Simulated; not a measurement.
Computed with PBE (plane waves to 420 eV, PAW).

Planar average of the electrostatic potential across the slab, in eV from the Fermi level, for a constructed model of the (110) surface of bcc Nb, a layer of Ge in place of the second plane (bottom of the slab: a bare face, its two planes held):

```json
[
 {"z (Å)": "3.72", "V (eV)": "4.55"},
 {"z (Å)": "4.01", "V (eV)": "4.55"},
 {"z (Å)": "4.30", "V (eV)": "4.54"},
 {"z (Å)": "4.58", "V (eV)": "4.53"},
 {"z (Å)": "4.87", "V (eV)": "4.51"},
 {"z (Å)": "5.16", "V (eV)": "4.48"},
 {"z (Å)": "5.44", "V (eV)": "4.41"},
 {"z (Å)": "5.73", "V (eV)": "4.29"},
 {"z (Å)": "6.02", "V (eV)": "4.05"},
 {"z (Å)": "6.30", "V (eV)": "3.61"},
 {"z (Å)": "6.59", "V (eV)": "2.79"},
 {"z (Å)": "6.88", "V (eV)": "1.29"},
 {"z (Å)": "7.16", "V (eV)": "-1.53"},
 {"z (Å)": "7.45", "V (eV)": "-7.35"},
 {"z (Å)": "7.73", "V (eV)": "-15.32"},
 {"z (Å)": "8.02", "V (eV)": "-20.93"},
 {"z (Å)": "8.31", "V (eV)": "-20.72"},
 {"z (Å)": "8.59", "V (eV)": "-14.79"},
 {"z (Å)": "8.88", "V (eV)": "-6.77"},
 {"z (Å)": "9.17", "V (eV)": "-1.73"},
 {"z (Å)": "9.45", "V (eV)": "-1.38"},
 {"z (Å)": "9.74", "V (eV)": "-5.66"},
 {"z (Å)": "10.03", "V (eV)": "-13.52"},
 {"z (Å)": "10.31", "V (eV)": "-20.06"},
 {"z (Å)": "10.60", "V (eV)": "-21.12"},
 {"z (Å)": "10.89", "V (eV)": "-16.07"},
 {"z (Å)": "11.17", "V (eV)": "-8.08"},
 {"z (Å)": "11.46", "V (eV)": "-2.31"},
 {"z (Å)": "11.74", "V (eV)": "-1.27"},
 {"z (Å)": "12.03", "V (eV)": "-4.77"},
 {"z (Å)": "12.32", "V (eV)": "-12.31"},
 {"z (Å)": "12.60", "V (eV)": "-19.33"},
 {"z (Å)": "12.89", "V (eV)": "-21.32"},
 {"z (Å)": "13.18", "V (eV)": "-17.05"},
 {"z (Å)": "13.46", "V (eV)": "-9.16"},
 {"z (Å)": "13.75", "V (eV)": "-2.72"},
 {"z (Å)": "14.04", "V (eV)": "-0.93"},
 {"z (Å)": "14.32", "V (eV)": "-3.56"},
 {"z (Å)": "14.61", "V (eV)": "-10.64"},
 {"z (Å)": "14.90", "V (eV)": "-18.25"},
 {"z (Å)": "15.18", "V (eV)": "-21.62"},
 {"z (Å)": "15.47", "V (eV)": "-18.79"},
 {"z (Å)": "15.76", "V (eV)": "-11.60"},
 {"z (Å)": "16.04", "V (eV)": "-4.83"},
 {"z (Å)": "16.33", "V (eV)": "-2.57"},
 {"z (Å)": "16.61", "V (eV)": "-5.10"},
 {"z (Å)": "16.90", "V (eV)": "-9.07"},
 {"z (Å)": "17.19", "V (eV)": "-11.71"},
 {"z (Å)": "17.47", "V (eV)": "-11.42"},
 {"z (Å)": "17.76", "V (eV)": "-8.43"},
 {"z (Å)": "18.05", "V (eV)": "-4.54"},
 {"z (Å)": "18.33", "V (eV)": "-2.98"},
 {"z (Å)": "18.62", "V (eV)": "-6.72"},
 {"z (Å)": "18.91", "V (eV)": "-14.17"},
 {"z (Å)": "19.19", "V (eV)": "-20.41"},
 {"z (Å)": "19.48", "V (eV)": "-21.39"},
 {"z (Å)": "19.77", "V (eV)": "-16.41"},
 {"z (Å)": "20.05", "V (eV)": "-8.44"},
 {"z (Å)": "20.34", "V (eV)": "-2.05"},
 {"z (Å)": "20.62", "V (eV)": "1.14"},
 {"z (Å)": "20.91", "V (eV)": "2.82"},
 {"z (Å)": "21.20", "V (eV)": "3.75"},
 {"z (Å)": "21.48", "V (eV)": "4.26"},
 {"z (Å)": "21.77", "V (eV)": "4.53"},
 {"z (Å)": "22.06", "V (eV)": "4.67"},
 {"z (Å)": "22.34", "V (eV)": "4.74"},
 {"z (Å)": "22.63", "V (eV)": "4.78"},
 {"z (Å)": "22.92", "V (eV)": "4.80"},
 {"z (Å)": "23.20", "V (eV)": "4.81"},
 {"z (Å)": "23.49", "V (eV)": "4.82"},
 {"z (Å)": "23.78", "V (eV)": "4.82"}
]
```

Model: 6-atom slab, 11.2 Å thick at the start, 14x14x1 mesh, Fermi-Dirac 0.1 eV, dipole correction, 2 atoms held, the rest relaxed; held to the start's symmetry, so lower structures may exist; no spin, no spin-orbit, no U. It is one candidate, not shown to be the stable structure of the face.

The vacuum level lies 4.82 eV above the Fermi level over the top face and 4.55 eV above it under the bottom face.
